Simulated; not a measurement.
Data:

```yaml
crystal:
  lattice:
    - [3.97245, 0.00000, 0.00000]
    - [0.00000, 7.20614, 0.00000]
    - [0.00000, 0.00000, 5.36753]
  atoms:
    - { symbol: Zr, position: [0.25000, 0.81994, 0.63392] }
    - { symbol: Zr, position: [0.75000, 0.18006, 0.36608] }
    - { symbol: Zr, position: [0.75000, 0.68006, 0.13392] }
    - { symbol: Zr, position: [0.25000, 0.31994, 0.86608] }
    - { symbol: Ge, position: [0.25000, 0.95325, 0.15507] }
    - { symbol: Ge, position: [0.75000, 0.04675, 0.84493] }
    - { symbol: Ge, position: [0.75000, 0.54675, 0.65507] }
    - { symbol: Ge, position: [0.25000, 0.45325, 0.34493] }
```

No spin polarisation.

Level of theory: Kohn–Sham DFT with the r2SCAN functional, run with PAW and 500 eV plane waves, no spin-orbit coupling, earlier PAW set. Γ-centred 12×7×9 mesh, Fermi–Dirac width 0.05 eV.

Question: Predict the pressure (mean of the normal stresses, compression positive).

Answer: -2.5 GPa.

Question: Estimate the band gap.

Answer: Zero.

Question: Estimate the space group.

Answer: Pnma (No. 62).

The cells carry an imposed strain or load. No phonon test of stability was made. All final runs are without spin polarisation. The cell was made from ZrGe (space group Pnma, No. 62; a cell from a computed database, its experimental status unchecked) by this change: biaxial strain +1.46 %, plane normal [001], relaxed out of plane.
